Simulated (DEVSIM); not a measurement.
Device: Al/ZrO2/n-GaAs capacitor, at 250 K.

```csv
layer (left to right),material,thickness (nm),Nd (cm⁻³)
1,ZrO2,17.0,-
2,GaAs,2400,7.4e16
```

Metal gate on the left, work function 4.1 eV. Fixed charge at the semiconductor interface 0 cm⁻² (in units of +e); no interface traps.

The device is made up for the run: typed textbook-type constants, with dimensions and the other settings drawn at random. Values at 300 K; Nc and Nv go as T^1.5, mobilities as T to minus their exponent, the gap by Varshni's rule with the affinity fixed.

```
parameter         ZrO2      GaAs
----------------  ----  --------
gap (eV)           5.7     1.424
affinity (eV)      2.6      4.07
permittivity        25      12.9
Nc (cm⁻³)            -    4.7e17
Nv (cm⁻³)            -      9e18
Varshni α (eV/K)     -  0.000541
Varshni β (K)        -       204
```

Simulated with DEVSIM: 1D Poisson equation in equilibrium, Boltzmann statistics, complete ionisation; no quantum confinement or tunnelling. Metal contacts follow the ideal Schottky-Mott rule: no Fermi-level pinning, no interface dipoles.

Q: Tabulate band edges, carrier densities and field at -0.9 V on the gate.

A: Energies count from the Fermi level of the right contact; mesh points crowd at the junctions.

```tsv
x (μm)	Ec (eV)	Ev (eV)	n (cm⁻³)	p (cm⁻³)	field (V/cm)
0.000	2.400	-3.300	< 1e2	< 1e2	-65000
0.001370	2.391	-3.309	< 1e2	< 1e2	-65000
0.004131	2.373	-3.327	< 1e2	< 1e2	-65000
0.009059	2.341	-3.359	< 1e2	< 1e2	-65000
0.01470	2.304	-3.396	< 1e2	< 1e2	-65000
0.01654	2.292	-3.408	< 1e2	< 1e2	-65000
0.01764	0.811	-0.635	< 1e2	1100000	-130000
0.02117	0.768	-0.678	120	150000	-120000
0.02746	0.693	-0.753	3700	4600	-120000
0.04203	0.537	-0.909	5400000	< 1e2	-100000
0.07487	0.264	-1.182	1.7e12	< 1e2	-66000
0.1903	0.034	-1.412	7.3e16	< 1e2	-270
0.4092	0.034	-1.412	7.4e16	< 1e2	≈ 0
0.9026	0.034	-1.412	7.4e16	< 1e2	≈ 0
1.848	0.034	-1.412	7.4e16	< 1e2	≈ 0
2.165	0.034	-1.412	7.4e16	< 1e2	≈ 0
2.306	0.034	-1.412	7.4e16	< 1e2	≈ 0
2.368	0.034	-1.412	7.4e16	< 1e2	≈ 0
2.401	0.034	-1.412	7.4e16	< 1e2	≈ 0
2.410	0.034	-1.412	7.4e16	< 1e2	≈ 0
2.415	0.034	-1.412	7.4e16	< 1e2	≈ 0
2.417	0.034	-1.412	7.4e16	< 1e2	≈ 0
```
